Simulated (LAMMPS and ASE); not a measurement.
Interatomic potentials scored against PBE on 5 thermal frames of Si60Sb4 melt, 64 atoms, from DFT MD at 1840 K in a fixed cell (0 GPa was the target, not the pressure reached; started from the melt; atoms wander several Å past each other between the first and last frames, as in a liquid).

Reference: DFT, PBE, plane waves, the unnamed code's default PAW set, run with the unnamed code at one k-point, whose own sampling error enters the misses (most for metals); rms force 0.81 eV/Å, static pressure -2.5 GPa, which carries the basis error of a finite cutoff. Potentials ran in LAMMPS and ASE. The MPtrj networks were trained on PBE and PBE+U, and their training set holds relaxations of crystals, not melts. Potentials trained on another functional, or fitted to measurement, also carry the gap between that and the reference.

- CHGNet r2SCAN: CHGNet transfer-learned on r2SCAN data
- SevenNet-0: SevenNet-0, trained on MPtrj
- SevenNet-l3i5: SevenNet-l3i5, trained on MPtrj
- CHGNet 0.3.0: CHGNet 0.3.0, trained on MPtrj (PBE and PBE+U)

| potential | force RMSE (eV/Å) | RMSE over rms force | force correlation | relative energy RMSE (meV/atom) | static pressure miss (GPa) |
|---|---|---|---|---|---|
| SevenNet-l3i5 | 0.20 | 0.24 | 0.97 | 3.5 | -1.5 |
| SevenNet-0 | 0.21 | 0.26 | 0.97 | 3.8 | -0.9 |
| CHGNet 0.3.0 | 0.24 | 0.30 | 0.95 | 4.6 | -0.4 |
| CHGNet r2SCAN | 0.34 | 0.42 | 0.91 | 6.8 | -2.5 |
